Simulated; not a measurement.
GaP (I-4m2), PBEsol with spin-orbit coupling, rigid bands: Condition of this run: uniaxial stress zz = 2 GPa (compression positive) (the target of the relaxation). band gap 1.17 eV, N_c = 1.26e19 cm⁻³ and N_v = 5.63e18 cm⁻³ at 300 K, conductivity masses along z (a = (0.00, 2.74, 2.66) Å; b = (2.74, 0.00, 2.66) Å; c = (2.74, 2.74, 0.00) Å) of 1.15 mₑ (electrons) and 0.286 mₑ (holes). Take k_BT = 0.02585 eV.

**Question.** A film of it is 5 nm thick, with its normal along the direction named. Estimate the confinement energies in an infinite well.

**Answer.** ħ²π²/(2m t²) = 0.376 eV·nm²/(m/mₑ × t²) gives 13.1 meV for electrons and 52.6 meV for holes, so the gap would widen to about 1.24 eV. Finite barriers and nonparabolic bands lower this, and with several valleys or bands the heaviest mass along the normal sets the lowest level, not this average.

**Question.** What thermal injection velocity √(2k_BT/πm) limits a ballistic channel along the direction named?

**Answer.** 5.02e6 cm/s for electrons and 1.01e7 cm/s for holes, a ratio of √(m_h/m_e) = 0.499, for dilute carriers.

**Question.** What built-in voltage has an abrupt junction with N_A = 1e16 and N_D = 1e17 cm⁻³, all dopants ionised?

**Answer.** V_bi = E_g/e − (k_BT/e) ln(N_c N_v/(N_A N_D)) = 1.17 − 0.02585 × 11.17 = 0.88 V. It follows the computed gap one for one.

Rigid, parabolic bands with the computed gap; masses take one relaxation time for all states.
